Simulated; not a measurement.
Band structure of AgGaS2 (I-42d, 8 atoms in the cell).

```yaml
crystal:
  lattice:
    - [-2.94365, 2.94365, 5.26382]
    - [2.94365, -2.94365, 5.26382]
    - [2.94365, 2.94365, -5.26382]
  atoms:
    - { symbol: Ga, position: [0.50000, 0.50000, 0.00000] }
    - { symbol: Ga, position: [0.25000, 0.75000, 0.50000] }
    - { symbol: Ag, position: [0.00000, 0.00000, 0.00000] }
    - { symbol: Ag, position: [0.75000, 0.25000, 0.50000] }
    - { symbol: S, position: [0.87500, 0.83500, 0.46000] }
    - { symbol: S, position: [0.16500, 0.62500, 0.04000] }
    - { symbol: S, position: [0.37500, 0.41500, 0.54000] }
    - { symbol: S, position: [0.58500, 0.12500, 0.96000] }
```

Computed with PBE, PAW files (plane waves).

Settings: kpoints.mp_grid.grid = 4 4 4; hamiltonian.xc = pbe; hamiltonian.pseudopotentials = {kind: paw} (the program's default PAW files); scf.occupations.method = fermi_dirac; scf.occupations.width = 0.02 eV; kpoints.band_path.npoints = 8.

The starting cell has typed, rounded lattice constants, without a prior relaxation at this level. Its lattice was rescaled by a random factor within 2.5 % of one.

Question: Predict the gap along the standard path and the places of the band edges.

Answer: The gap along the path is 0.89 eV, direct at Γ to within 0.01 eV.

Levels in eV from the top of the valence band on the path, bands 41 to 48:
```csv
point,41,42,43,44,45,46,47,48
Γ,-1.49,-0.28,-0.28,0.00,0.89,2.94,3.38,4.48
X,-0.72,-0.72,-0.42,-0.42,2.23,2.23,3.81,3.81
Y,-0.79,-0.79,-0.47,-0.47,2.44,2.44,4.11,4.11
S,-1.33,-1.24,-0.52,-0.19,2.80,3.13,3.44,4.22
Z,-1.00,-1.00,-0.76,-0.76,3.02,3.02,3.34,3.34
S1,-1.33,-1.24,-0.52,-0.19,2.80,3.13,3.44,4.22
N,-1.35,-1.32,-0.58,-0.24,2.70,3.24,4.04,4.71
P,-0.81,-0.81,-0.56,-0.56,2.52,2.52,3.51,3.51
Y1,-0.79,-0.79,-0.47,-0.47,2.44,2.44,4.11,4.11
```

Keys are those of the program.
